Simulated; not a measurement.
Effect of uniaxial strain ε_yy = +1.31 % on AlN

Base system: AlN in the zinc blende structure (space group F-43m, No. 216; a = 4.4032 Å). Axes: x, y, z lie along the cube axes.

The change: the cell is stretched by 1.31 % along y with no lateral relaxation, atoms relaxed at fixed cell.

The values are results of PBE (plane waves to 420 eV, PAW, no spin-orbit coupling), not measurements. k-mesh 13×13×13 (Γ-centred); smearing 0.05 eV (Fermi–Dirac).

| quantity | base | changed | shift |
|---|---|---|---|
| volume per atom | 10.67 Å³ | 10.81 Å³ | +0.14 Å³ |
| space group | F-43m (No. 216) | I-4m2 (No. 119) | – |
| shortest interatomic distance | 1.907 Å | 1.915 Å | +0.008 Å |
| energy relative to the base (free energy F) | 0 meV/atom | +1.6 meV/atom | +1.6 meV/atom |
| pressure (mean of the normal stresses, compression positive) | 0.00 GPa | -2.46 GPa | -2.46 GPa |
| band gap | 3.31 eV | 3.27 eV | -0.04 eV |
| gap character | – | indirect, Γ → X | – |
| smallest direct gap | 3.98 eV | 3.84 eV | -0.132 eV |
| electron mass | 0.53 mₑ along k, 0.33 mₑ across (at X) | 0.52 mₑ along k, 0.33 mₑ across (at X) | – |
| valley order (the lowest conduction-band minima on the path, energy above the VBM, named in the base's zone) | X along ⟨100⟩ 3.31 eV; Γ 3.98 eV | X along [001] 3.27 eV; X along [010] 3.32 eV; Γ 3.84 eV | – |
| stress (xx, yy, zz, yz, xz, xy; compression positive) | – | (-1.86, -3.67, -1.86, 0.00, 0.00, 0.00) GPa | – |

Final structure:

```
AlN
1.0
    0.00000     2.23045     2.20161
    2.20161     0.00000     2.20161
    2.20161     2.23045     0.00000
N Al
1 1
Cartesian
  3.30241   3.34567   3.30241
  0.00000   0.00000   0.00000
```

Masses are band curvatures over ±0.01 Å⁻¹ around the edge. Along k means along the line from Γ to the band edge. No phonon test of stability was made. This is not the structure that AlN has at room temperature and ambient pressure. k-point labels follow each cell's own Brillouin zone.

The program is an electronic-structure code.
